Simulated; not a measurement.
The reference is Ta in the bcc (W type) structure (space group Im-3m, No. 229).

```cif
data_Ta
_chemical_formula_sum 'Ta1'
_space_group_name_H-M_alt 'P 1'
_space_group_IT_number 1
_cell_length_a 2.84224
_cell_length_b 2.84224
_cell_length_c 2.84224
_cell_angle_alpha 109.471
_cell_angle_beta 109.471
_cell_angle_gamma 109.471
loop_
_space_group_symop_operation_xyz
  'x, y, z'
loop_
_atom_site_label
_atom_site_type_symbol
_atom_site_fract_x
_atom_site_fract_y
_atom_site_fract_z
_atom_site_occupancy
Ta1 Ta 0.00000 0.00000 0.00000 1
```

The other end (x = 1) is Re in the bcc (W type) structure (space group Im-3m, No. 229; a model cell, its experimental status unchecked): 14.68 Å³/atom, gap zero; this end may not be an ambient phase.

All numbers come from PBEsol, no SOC.

Before the change:

The volume per atom is 17.68 Å³.

It is then changed as follows: a fraction x = 0.75 of the Ta sites is given to Re, ordered in a cell of 4 atoms (starting symmetry Immm) and fully relaxed.

Starting cell:

```
CELL_PARAMETERS angstrom
      0.00000     0.00000    -3.13667
     -3.13667     3.13667     0.00000
      4.70500     1.56833     1.56833
ATOMIC_POSITIONS crystal
  Re 0.00000 0.00000 0.00000
  Re 0.50000 0.50000 0.00000
  Ta 0.25000 0.75000 0.50000
  Re 0.75000 0.25000 0.50000
```

Task: How does this affect the mixing energy?

Result: The mixing energy amounts to -0.26 eV/atom (to 0.01 eV only: unlike meshes or grids) (against an end that may be hypothetical).

Task: Estimate the effect on the volume per atom.

Result: The volume per atom shrinks by 2.395 Å³ (17.68 Å³ → 15.28 Å³).

These are small ordered cells, not random alloys; other orderings at the same x differ. Stability against distortions was not tested. All final runs are without spin polarisation. This is not the structure that Re has at room temperature and ambient pressure.
